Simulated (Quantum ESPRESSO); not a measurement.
# How a calculation on Y2O3 (Ia-3, 40 atoms in the cell) responds to its settings

```xyz
40
Lattice="-5.3911 5.3911 5.3911 5.3911 -5.3911 5.3911 5.3911 5.3911 -5.3911" Properties=species:S:1:pos:R:3 pbc="T T T"
Y      2.6955     2.6955     2.6955
Y     -2.6955     2.6955     2.6955
Y      2.6955     2.6955    -2.6955
Y      2.6955    -2.6955     2.6955
Y      5.0299     0.0000     2.6955
Y      0.3612     0.0000     8.0866
Y      2.6955     5.0299     0.0000
Y      8.0866     0.3612     0.0000
Y      0.0000     2.6955     5.0299
Y      0.0000     8.0866     0.3612
Y      0.3612     5.3911     2.6955
Y      5.0299     5.3911    -2.6955
Y      2.6955     0.3612     5.3911
Y     -2.6955     5.0299     5.3911
Y      5.3911     2.6955     0.3612
Y      5.3911    -2.6955     5.0299
O      4.2104     1.6486     4.1317
O      6.5717     3.7425     4.1317
O      1.1806     1.6486     6.6504
O     -1.1806     3.7425     6.6504
O      4.1317     4.2104     1.6486
O      4.1317     6.5717     3.7425
O      6.6504     1.1806     1.6486
O      6.6504    -1.1806     3.7425
O      1.6486     4.1317     4.2104
O      3.7425     4.1317     6.5717
O      1.6486     6.6504     1.1806
O      3.7425     6.6504    -1.1806
O      1.1806     3.7425     1.2594
O     -1.1806     1.6486     1.2594
O      4.2104     3.7425    -1.2594
O      6.5717     1.6486    -1.2594
O      1.2594     1.1806     3.7425
O      1.2594    -1.1806     1.6486
O     -1.2594     4.2104     3.7425
O     -1.2594     6.5717     1.6486
O      3.7425     1.2594     1.1806
O      1.6486     1.2594    -1.1806
O      3.7425    -1.2594     4.2104
O      1.6486    -1.2594     6.5717
```

Base run A: Quantum ESPRESSO 7.5 with PBE, PseudoDojo standard norm-conserving (PBE) pseudopotentials, self-consistent single point.

Its settings: ecutwfc = 85 Ry; occupations = smearing; smearing = gauss; degauss = 0.019992 Ry; potentials = {Y: Y.upf, O: O.upf}; K_POINTS = automatic 2 2 2 1 1 1; conv_thr = 1e-11 Ry; mixing_beta = 0.4.

The starting cell was generated: these elements placed on a structure prototype, without a prior relaxation; it need not be a known phase or ordering of this composition. Its lattice was rescaled by a random factor within 2.5 % of one. In the base run, with a pressure of about -5 GPa the cell is away from its equilibrium volume at this level. The shifted mesh does not hold Γ, so a gap read on it misses any band edge there.

ΔF is the free energy per atom less that of run A. 

Run A gave: pressure (GPa) -4.62; largest force (eV/Å) 0.367; gap on the mesh (eV) 4.488; iterations 16.

Runs:
- B: mixing_beta, mixing_mode = 0.2, plain
- C: mixing_beta, mixing_mode = 0.5, plain
- D: mixing_beta, mixing_mode = 0.2, TF

**Question.** Which runs reach the base run's state, and which is quickest in iterations?

**Answer.** Runs B, C, D gave the same state as A (within 1 meV/atom). The fewest iterations to that state were 15 (C); the most were 30.

| run | ΔF (meV/atom) | pressure (GPa) | largest force (eV/Å) | gap on the mesh (eV) | iterations |
|---|---|---|---|---|---|
| A | 0.00 | -4.62 | 0.367 | 4.488 | 16 |
| B | 0.00 | -4.62 | 0.367 | 4.488 | 20 |
| C | 0.00 | -4.62 | 0.367 | 4.488 | 15 |
| D | 0.00 | -4.62 | 0.367 | 4.488 | 30 |
